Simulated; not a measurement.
HgO (P3₂21, No. 154, 6 atoms in the cell; start mp-1077107; a measured phase of this formula has another space group)

Method: PBEsol (plane waves, PAW).

Numerical settings: plane-wave cutoff 520 eV, 12×12×4 k mesh (along the axes of the cell as run), Fermi–Dirac smearing 0.01 eV, scalar-relativistic PAW data made under PBE.

Cell (relaxed at this level):

Space group P3₂21 (No. 154); a = b = 3.615 Å, c = 8.743 Å, α = β = 90.00°, γ = 120.00°

```
atom  site  symmetry       x       y       z
----  ----  --------  ------  ------  ------
Hg      3a       .2.  0.7661  0.7661  0.0000
O       3b       .2.  0.4503  0.4503  0.5000
```

```
Item                                           Value
-------------------------------------------  -------
band gap                                     1.44 eV
smallest direct gap on the k points sampled  1.59 eV
```

Spin–orbit coupling is not included.

The computed numbers hold no vibrational or temperature effects.

A start named mp-… is a Materials Project structure, which need not be a measured phase.

The program is an electronic-structure code.
